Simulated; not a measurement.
Structure of amorphous indium oxide (In₂₈O₄₂) (periodic cell):

```yaml
crystal:
  lattice:
    - [9.87978, -0.10942, 0.44900]
    - [-0.10942, 10.58321, -0.10349]
    - [0.44900, -0.10349, 9.98344]
  atoms:
    - { symbol: In, position: [0.06080, 0.32031, 0.97447] }
    - { symbol: In, position: [0.90336, 0.05840, 0.20206] }
    - { symbol: In, position: [0.20253, 0.23715, 0.59743] }
    - { symbol: In, position: [0.17493, 0.87910, 0.27212] }
    - { symbol: In, position: [0.94614, 0.02204, 0.59039] }
    - { symbol: In, position: [0.32068, 0.55112, 0.06904] }
    - { symbol: In, position: [0.63345, 0.65144, 0.17597] }
    - { symbol: In, position: [0.14905, 0.56047, 0.77334] }
    - { symbol: In, position: [0.68266, 0.30339, 0.04200] }
    - { symbol: In, position: [0.33058, 0.92523, 0.59816] }
    - { symbol: In, position: [0.37367, 0.64585, 0.46680] }
    - { symbol: In, position: [0.22300, 0.17760, 0.19854] }
    - { symbol: In, position: [0.69631, 0.51867, 0.49824] }
    - { symbol: In, position: [0.01286, 0.33904, 0.37630] }
    - { symbol: In, position: [0.09916, 0.95085, 0.88838] }
    - { symbol: In, position: [0.56596, 0.03276, 0.25332] }
    - { symbol: In, position: [0.01804, 0.70292, 0.08079] }
    - { symbol: In, position: [0.01675, 0.66869, 0.48865] }
    - { symbol: In, position: [0.88329, 0.35752, 0.70607] }
    - { symbol: In, position: [0.38893, 0.13856, 0.87139] }
    - { symbol: In, position: [0.50480, 0.39783, 0.72442] }
    - { symbol: In, position: [0.68366, 0.86181, 0.50112] }
    - { symbol: In, position: [0.83572, 0.67947, 0.83255] }
    - { symbol: In, position: [0.72631, 0.00435, 0.86915] }
    - { symbol: In, position: [0.51525, 0.68906, 0.79117] }
    - { symbol: In, position: [0.44619, 0.38568, 0.30496] }
    - { symbol: In, position: [0.42717, 0.86086, 0.04568] }
    - { symbol: In, position: [0.61432, 0.15823, 0.52598] }
    - { symbol: O, position: [0.11928, 0.51675, 0.00483] }
    - { symbol: O, position: [0.72299, 0.03596, 0.64644] }
    - { symbol: O, position: [0.75604, 0.02304, 0.36401] }
    - { symbol: O, position: [0.11414, 0.35157, 0.75967] }
    - { symbol: O, position: [0.90400, 0.49774, 0.42747] }
    - { symbol: O, position: [0.24382, 0.75828, 0.09321] }
    - { symbol: O, position: [0.05051, 0.74190, 0.85840] }
    - { symbol: O, position: [0.48165, 0.46890, 0.50573] }
    - { symbol: O, position: [0.07561, 0.05243, 0.32145] }
    - { symbol: O, position: [0.00394, 0.25845, 0.18244] }
    - { symbol: O, position: [0.68894, 0.81173, 0.82029] }
    - { symbol: O, position: [0.34818, 0.01354, 0.19480] }
    - { symbol: O, position: [0.65845, 0.55542, 0.71665] }
    - { symbol: O, position: [0.33229, 0.35050, 0.13297] }
    - { symbol: O, position: [0.50608, 0.98613, 0.47774] }
    - { symbol: O, position: [0.86037, 0.33035, 0.91379] }
    - { symbol: O, position: [0.18509, 0.57846, 0.56001] }
    - { symbol: O, position: [0.40764, 0.58481, 0.26412] }
    - { symbol: O, position: [0.69773, 0.32943, 0.60169] }
    - { symbol: O, position: [0.66590, 0.68473, 0.39221] }
    - { symbol: O, position: [0.47000, 0.76638, 0.61170] }
    - { symbol: O, position: [0.54137, 0.28681, 0.89396] }
    - { symbol: O, position: [0.35867, 0.53638, 0.81345] }
    - { symbol: O, position: [0.54606, 0.21651, 0.33948] }
    - { symbol: O, position: [0.00934, 0.91798, 0.08393] }
    - { symbol: O, position: [0.89097, 0.82461, 0.55857] }
    - { symbol: O, position: [0.24758, 0.81018, 0.44899] }
    - { symbol: O, position: [0.93240, 0.03133, 0.81123] }
    - { symbol: O, position: [0.30530, 0.94294, 0.81642] }
    - { symbol: O, position: [0.40423, 0.21795, 0.66827] }
    - { symbol: O, position: [0.52486, 0.01608, 0.94610] }
    - { symbol: O, position: [0.49810, 0.66355, 0.00208] }
    - { symbol: O, position: [0.15875, 0.04330, 0.61455] }
    - { symbol: O, position: [0.18981, 0.15504, 0.97652] }
    - { symbol: O, position: [0.63796, 0.44257, 0.18680] }
    - { symbol: O, position: [0.22400, 0.30162, 0.39460] }
    - { symbol: O, position: [0.97248, 0.23093, 0.55415] }
    - { symbol: O, position: [0.02806, 0.72790, 0.28921] }
    - { symbol: O, position: [0.94063, 0.55227, 0.70349] }
    - { symbol: O, position: [0.73403, 0.11106, 0.08620] }
    - { symbol: O, position: [0.58007, 0.84846, 0.17878] }
    - { symbol: O, position: [0.81769, 0.64939, 0.04307] }
```

Methods: PBE, scalar-relativistic without spin-orbit coupling; r2SCAN, scalar-relativistic without spin-orbit coupling; HSE06, scalar-relativistic without spin-orbit coupling. Neutral PBE cell, which sets geometry, pressure and energy: sampling: a 2×2×2 Γ-centred mesh; Fermi-Dirac width 0.02 eV; no spin polarisation. Exact exchange is cut at the faces of this 10 Å cell, which leaves hybrid gaps a finite-size error.

A CHGNet melt-quench gave the starting glass, which DFT then relaxed. O atoms were pushed apart during the dynamics, to hinder bonds among them. The hot cell started wider than the set density and was brought back towards it in steps. It is the lowest in DFT energy of 2 quenches. It is a model cell: composition and starting density were chosen by hand, and all elements were melted together. No dispersion term was used. The simulated quench is rapid and tends to freeze in more defects than a deposited or slowly cooled glass has. Values belong to this one cell and scatter from quench to quench. The volume was held where the preparation left it and the shape relaxed.

**Question.** Give the pressure, the energy against reference phases and the spacing of the highest filled and lowest empty levels.

**Answer.** 
| Quantity | Value |
|---|---|
| Pressure on a 2×2×2 Γ-centred mesh | -2.25 GPa |
| Largest force and stress component on that mesh (the relaxation ran on the zone centre alone) | 0.05 eV/Å and 2.3 GPa |
| Energy relative to bixbyite In2O3 (lowest mix at this level among the phases computed, not always the ambient ones) | 0.171 eV/atom |
| Level gap on a 2×2×2 Γ-centred mesh (PBE) | 0.40 eV |
| Level gap at the zone centre (PBE) | 0.42 eV |
| Level gap at the zone centre (r2SCAN) | 0.83 eV |
| Level gap at the zone centre (HSE06) | 1.79 eV |
| Distance between the nearest levels spread over more than a fifth of the atoms or a third of the atoms of their main element (six at least) (PBE, zone centre) | 0.49 eV |

**Question.** At PBE and the zone centre, how localised are the states just below and above the Fermi level (participation number: the atoms over which a state spreads)?

**Answer.** The highest filled state is spread over 5.5 atoms' worth, largest on O66, with weights by element (charge in smoothed Voronoi cells) O 0.95, In 0.05. The lowest empty state is spread over 66.1 atoms' worth, largest on In14, with weights by element (charge in smoothed Voronoi cells) O 0.56, In 0.44.

At PBE the levels at the filled edge of the gap are localised (band-tail or defect states).

Neighbours within In-In 3.12 Å, In-O 2.70 Å, O-O 1.58 Å count as bonded. Two cations that share two anions don't count as bonded, nor two that share one unless they lie closer than In-In 3.04 Å.
